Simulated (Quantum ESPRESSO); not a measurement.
**Worked example: self-consistent single point of TaN (P6/mmm, 6 atoms in the cell) in Quantum ESPRESSO**

Method of the run: PBEsol, GBRV 1.5 ultrasoft (PBESOL) pseudopotentials (plane waves; Quantum ESPRESSO).

Input:

```fortran
&control
  calculation = 'scf'
  prefix = 'scf'
  outdir = './tmp/'
  pseudo_dir = './'
  tprnfor = .true.
  tstress = .true.
/
&system
  ibrav = 4
  A = 5.27683441
  C = 2.93891100
  nat = 6
  ntyp = 2
  ecutwfc = 40
  ecutrho = 320
  occupations = 'smearing'
  smearing = 'gaussian'
  degauss = 0.0073499
/
&electrons
  conv_thr = 1e-10
  mixing_beta = 0.7
/
ATOMIC_SPECIES
Ta   180.9479  ta_pbesol_v1.uspp.F.UPF
N     14.0070  n_pbesol_v1.2.uspp.F.UPF
ATOMIC_POSITIONS crystal
Ta    0.00000000    0.00000000    0.00000000
Ta    0.66666667    0.33333333    0.50000000
Ta    0.33333333    0.66666667    0.50000000
N     0.00000000    0.50000000    0.00000000
N     0.50000000    0.00000000    0.00000000
N     0.50000000    0.50000000    0.00000000
K_POINTS automatic
6 6 9  0 0 0
```

Log, with long lists cut:

```
     G-vector sticks info
     --------------------
     sticks:   dense  smooth     PW     G-vecs:    dense   smooth      PW
     Sum        2209    1099    337                46231    16289    2749

     bravais-lattice index     =            4
     lattice parameter (alat)  =       9.9718  a.u.
     unit-cell volume          =     478.2562 (a.u.)^3
     number of atoms/cell      =            6
     number of atomic types    =            2
     number of electrons       =        54.00
     number of Kohn-Sham states=           32
     kinetic-energy cutoff     =      40.0000  Ry
     charge density cutoff     =     320.0000  Ry
     scf convergence threshold =      1.0E-10
     mixing beta               =       0.7000
     number of iterations used =            8  plain     mixing
     Exchange-correlation= SLA  PW   PSX  PSC
                           (   1   4  10   8   0   0   0)

     crystal axes: (cart. coord. in units of alat)
               a(1) = (   1.000000   0.000000   0.000000 )
               a(2) = (  -0.500000   0.866025   0.000000 )
               a(3) = (   0.000000   0.000000   0.556946 )

     reciprocal axes: (cart. coord. in units 2 pi/alat)
               b(1) = (  1.000000  0.577350 -0.000000 )
               b(2) = (  0.000000  1.154701  0.000000 )
               b(3) = (  0.000000 -0.000000  1.795507 )

     ./ta_pbesol_v1.uspp.F.UPF
     Pseudo is Ultrasoft + core correction, Zval = 13.0
     Using radial grid of  921 points,  7 beta functions with:
     Q(r) pseudized with  6 coefficients,  rinner =    1.300   1.300   1.300
                                                       1.300   1.300   1.300
                                                       1.300

     ./n_pbesol_v1.2.uspp.F.UPF
     Pseudo is Ultrasoft + core correction, Zval =  5.0
     Using radial grid of  729 points,  4 beta functions with:
     Q(r) pseudized with  8 coefficients,  rinner =    0.900   0.900   0.900

     atomic species   valence    mass     pseudopotential
     Ta               13.00   180.94790     Ta( 1.00)
     N                 5.00    14.00700     N ( 1.00)

     24 Sym. Ops., with inversion, found

   Cartesian axes

     site n.     atom                  positions (alat units)
         1        Ta     tau(   1) = (   0.0000000   0.0000000   0.0000000  )
         2        Ta     tau(   2) = (   0.5000000   0.2886751   0.2784729  )
         3        Ta     tau(   3) = (  -0.0000000   0.5773503   0.2784729  )
         4        N      tau(   4) = (  -0.2500000   0.4330127   0.0000000  )
         5        N      tau(   5) = (   0.5000000   0.0000000   0.0000000  )
         6        N      tau(   6) = (   0.2500000   0.4330127   0.0000000  )

     number of k points=    35  Gaussian smearing, width (Ry)=  0.0073
                       cart. coord. in units 2pi/alat
        k(    1) = (   0.0000000   0.0000000   0.0000000), wk =   0.0061728
        k(    2) = (   0.0000000   0.0000000   0.1995007), wk =   0.0123457
        k(    3) = (   0.0000000   0.0000000   0.3990015), wk =   0.0123457
   [... 32 lines left out ...]

     Dense  grid:    46231 G-vectors     FFT dimensions: (  60,  60,  32)

     Smooth grid:    16289 G-vectors     FFT dimensions: (  45,  45,  24)

     Initial potential from superposition of free atoms

     starting charge      53.9969, renormalised to      54.0000

     negative rho (up, down):  2.857E-01 0.000E+00

     Self-consistent Calculation

     iteration #  1     ecut=    40.00 Ry     beta= 0.70
     Davidson diagonalization with overlap
     ethr =  1.00E-02,  avg # of iterations =  2.0

     negative rho (up, down):  2.931E-01 0.000E+00

     total energy              =    -484.92846117 Ry
     estimated scf accuracy    <       1.84576472 Ry

     iteration #  2     ecut=    40.00 Ry     beta= 0.70
     Davidson diagonalization with overlap
     ethr =  3.42E-03,  avg # of iterations =  5.0

     negative rho (up, down):  2.953E-01 0.000E+00

     total energy              =    -484.24761777 Ry
     estimated scf accuracy    <       8.69174079 Ry

     iteration #  3     ecut=    40.00 Ry     beta= 0.70
     Davidson diagonalization with overlap
     ethr =  3.42E-03,  avg # of iterations =  5.1

     negative rho (up, down):  2.960E-01 0.000E+00

     total energy              =    -485.74152577 Ry
     estimated scf accuracy    <       1.42482018 Ry

   [... 11 blocks of this kind left out ...]

     iteration # 15     ecut=    40.00 Ry     beta= 0.70
     Davidson diagonalization with overlap
     ethr =  1.88E-12,  avg # of iterations =  2.9

     negative rho (up, down):  2.992E-01 0.000E+00

     total energy              =    -485.91322826 Ry
     estimated scf accuracy    <          1.3E-10 Ry

     iteration # 16     ecut=    40.00 Ry     beta= 0.70
     Davidson diagonalization with overlap
     ethr =  2.48E-13,  avg # of iterations =  4.2

     negative rho (up, down):  2.992E-01 0.000E+00

     End of self-consistent calculation

          k = 0.0000 0.0000 0.0000 (  2045 PWs)   bands (ev):

   -50.8190 -50.7812 -50.4610 -17.6234 -17.6234 -17.2820 -17.2820 -17.0883
   -16.9762 -16.9737 -16.9737 -16.1998   0.4587   3.5188   3.5188   8.5239
    11.5556  11.5556  12.6008  12.6008  13.1515  15.4242  15.5388  15.5388
    16.1121  16.4863  17.3132  17.3132  19.3323  19.3323  19.5324  20.5359

          k = 0.0000 0.0000 0.1995 (  2033 PWs)   bands (ev):

   -50.8142 -50.7766 -50.4572 -17.6073 -17.6073 -17.2660 -17.2660 -17.1912
   -17.0690 -16.9707 -16.9707 -16.2705   0.7178   3.4082   3.4082   8.9514
    11.5637  11.5638  12.4901  12.4901  13.0184  14.9398  14.9398  15.3828
    16.1728  17.0040  17.5738  17.5738  19.3566  19.3566  19.6634  20.7521

   [... 33 blocks of this kind left out ...]

     the Fermi energy is    18.3476 ev

!    total energy              =    -485.91322826 Ry
     estimated scf accuracy    <          1.9E-12 Ry
     smearing contrib. (-TS)   =      -0.00025038 Ry
     internal energy E=F+TS    =    -485.91297788 Ry

     The total energy is F=E-TS. E is the sum of the following terms:
     one-electron contribution =     -45.71950031 Ry
     hartree contribution      =      54.01375323 Ry
     xc contribution           =    -142.10321756 Ry
     ewald contribution        =    -352.10401324 Ry

     convergence has been achieved in  16 iterations

     negative rho (up, down):  2.992E-01 0.000E+00

     Forces acting on atoms (cartesian axes, Ry/au):

     atom    1 type  1   force =     0.00000000    0.00000000   -0.00000000
   [... zero for the other atoms too ...]

     Total force =     0.000000     Total SCF correction =     0.000000

     negative rho (up, down):  2.992E-01 0.000E+00
          total   stress  (Ry/bohr**3)                   (kbar)     P=     -127.58
  -0.00083949  -0.00000000   0.00000000         -123.49       -0.00        0.00
  -0.00000000  -0.00083949   0.00000000           -0.00     -123.49        0.00
  -0.00000000   0.00000000  -0.00092290           -0.00        0.00     -135.76

   JOB DONE.
```

The run converged in 16 iterations.

The starting cell comes from a database of computed structures (which also holds hypothetical and non-ambient phases and stackings), without a prior relaxation at this level. Its lattice was rescaled by a random factor within 2.5 % of one. Spin polarisation is off. With a pressure of about -13 GPa the cell is away from its equilibrium volume at this level.

Cost on one core of a shared machine: roughly 2 min.
